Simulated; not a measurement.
A 32-atom cell of Cd(Se,Te) started in the zinc blende structure, site fractions Se 0.625, Te 0.375, short-range order -0.02 among the nearest mixed sites (0 is random, a negative value favours unlike neighbours), space group P1 at the end. The mixed sublattice has 16 sites.

The mixing enthalpy is taken against the end members in the zinc blende type (which need not be the stable form of CdSe), relaxed in the same cell and mesh.

Method: PBE (plane waves to 420 eV, PAW). No spin–orbit coupling; with elements this heavy it can move edges by tenths of an eV. Its k-point mesh 3×3×3, Fermi–Dirac width 0.01 eV.

```json
[
 {"cell": "CdSe", "energy at zero smearing (eV)": "-219596.740", "PBE gap (eV)": "0.495"},
 {"cell": "CdTe", "energy at zero smearing (eV)": "-243765.424", "PBE gap (eV)": "0.583"},
 {"cell": "Cd8Se5Te3", "energy at zero smearing (eV)": "-228659.702", "PBE gap (eV)": "0.396"}
]
```

### Question
Work out the mixing enthalpy per mixed site and the interaction parameter Ω of a regular solution, and the gap bowing b.

### Answer
With x = 6/16 of the second end member, ΔH = [-228659.702 − 10/16 × (-219596.740) − 6/16 × (-243765.424)] / 16 = 18.4 meV against the separate end members. Ω = ΔH / x(1 − x) = 79 meV. b = [10/16 × 0.495 + 6/16 × 0.583 − 0.396] / x(1 − x) = 0.56 eV, from this one cell.
